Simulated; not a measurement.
Starting structure for the (10-10) surface of 6H silicon carbide in its 1x1 cell (cut with top plane 2 C + 2 Si, bottom plane 2 C + 2 Si), relaxed from an ideal cut (the real face may reconstruct), outermost plane spacing 0.89 Å in the ideal cut.

```
CELL_PARAMETERS angstrom
      3.09496     0.00000     0.00000
      0.00000    15.18646     0.00000
      0.00000     0.00000    27.00000
ATOMIC_POSITIONS crystal
  C  0.50000 0.12531 0.30146
  C  0.50000 0.62531 0.30146
  Si 0.50000 0.49996 0.30146
  Si 0.50000 0.99996 0.30146
  C  0.00000 0.29169 0.33455
  C  0.00000 0.95817 0.33455
  Si 0.00000 0.16669 0.33455
  Si 0.00000 0.83318 0.33455
  C  0.50000 0.45817 0.36764
  C  0.50000 0.79169 0.36764
  Si 0.50000 0.33318 0.36764
  Si 0.50000 0.66669 0.36764
  C  0.00000 0.12531 0.40073
  C  0.00000 0.62531 0.40073
  Si 0.00000 0.49996 0.40073
  Si 0.00000 0.99996 0.40073
  C  0.50000 0.29169 0.43382
  C  0.50000 0.95817 0.43382
  Si 0.50000 0.16669 0.43382
  Si 0.50000 0.83318 0.43382
  C  0.00000 0.45817 0.46691
  C  0.00000 0.79169 0.46691
  Si 0.00000 0.33318 0.46691
  Si 0.00000 0.66669 0.46691
  C  0.50000 0.12531 0.50000
  C  0.50000 0.62531 0.50000
  Si 0.50000 0.49996 0.50000
  Si 0.50000 0.99996 0.50000
  C  0.00000 0.29169 0.53309
  C  0.00000 0.95817 0.53309
  Si 0.00000 0.16669 0.53309
  Si 0.00000 0.83318 0.53309
  C  0.50000 0.45817 0.56618
  C  0.50000 0.79169 0.56618
  Si 0.50000 0.33318 0.56618
  Si 0.50000 0.66669 0.56618
  C  0.00000 0.12531 0.59927
  C  0.00000 0.62531 0.59927
  Si 0.00000 0.49996 0.59927
  Si 0.00000 0.99996 0.59927
  C  0.50000 0.29169 0.63236
  C  0.50000 0.95817 0.63236
  Si 0.50000 0.16669 0.63236
  Si 0.50000 0.83318 0.63236
  C  0.00000 0.45817 0.66545
  C  0.00000 0.79169 0.66545
  Si 0.00000 0.33318 0.66545
  Si 0.00000 0.66669 0.66545
  C  0.50000 0.12531 0.69854
  C  0.50000 0.62531 0.69854
  Si 0.50000 0.49996 0.69854
  Si 0.50000 0.99996 0.69854
```

Computed with PBE (plane waves to 420 eV, PAW).

Slab: 52 atoms, C26Si26, 10.7 Å thick at the start; k 8x2x1, smearing 0.025 eV, dipole-corrected; all atoms relaxed; start symmetry kept, larger cells not searched; no spin (no spin-polarised run to compare, though such a face may carry moments), no spin-orbit, no U.

Task: Which atoms move most when this structure relaxes, how far, and what energy is gained?

Result: the energy falls by 2.78 eV. Moves over a fifth of the largest (Å, atoms counted from 1):

```
atom    Δx     Δy     Δz
----  ----  -----  -----
Si4   0.00   0.11   0.17
Si51  0.00   0.11  -0.17
Si8   0.00  -0.01   0.19
Si47  0.00  -0.01  -0.19
C6    0.00  -0.10  -0.14
C45   0.00  -0.10   0.14
Si3   0.00   0.12   0.09
Si52  0.00   0.12  -0.09
C1    0.00  -0.07   0.12
C50   0.00  -0.07  -0.13
Si7   0.00   0.06  -0.11
Si48  0.00   0.06   0.11
Si11  0.00   0.00  -0.09
Si12  0.00  -0.08  -0.04
Si43  0.00  -0.08   0.04
Si44  0.00   0.00   0.09
C5    0.00  -0.02   0.08
C46   0.00  -0.02  -0.08
C9    0.00  -0.02   0.05
C10   0.00  -0.05  -0.01
Si16  0.00   0.04  -0.01
C18   0.00  -0.01  -0.05
C33   0.00  -0.01   0.05
Si39  0.00   0.04   0.01
C41   0.00  -0.05   0.01
C42   0.00  -0.02  -0.05
```

Path of the relaxation:

```
step  E − E_final (eV)
----  ----------------
1                2.779
2                0.853
3                0.178
5                0.020
7                0.000
8                0.000
```
